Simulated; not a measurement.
Consider YC2 (space group I4/mmm, No. 139; a = 3.624 Å, c = 6.151 Å; relaxed with 0.1 eV smearing). Axes: x, y, z lie along a, b, c of the conventional cell.

Level of theory: PBEsol/PAW, scalar-relativistic without spin-orbit coupling.

Base values:

- Shortest interatomic distance: 1.300 Å

It is then changed as follows: the cell is stretched by 5.63 % along x with no lateral relaxation, atoms relaxed at fixed cell.

**Question.** What happens to the stress?

**Answer.** The stress (xx, yy, zz, yz, xz, xy; compression positive) comes out as (-9.4, -3.9, -1.2, 0.0, 0.0, 0.0) GPa.

**Question.** Predict the new shortest interatomic distance.

**Answer.** The shortest interatomic distance is nearly the same (1.300 Å against 1.299 Å).

The cells carry an imposed strain or load. Whether these cells are dynamically stable was not tested. The final runs are not spin-polarised. An odd electron count without spin: YC2.
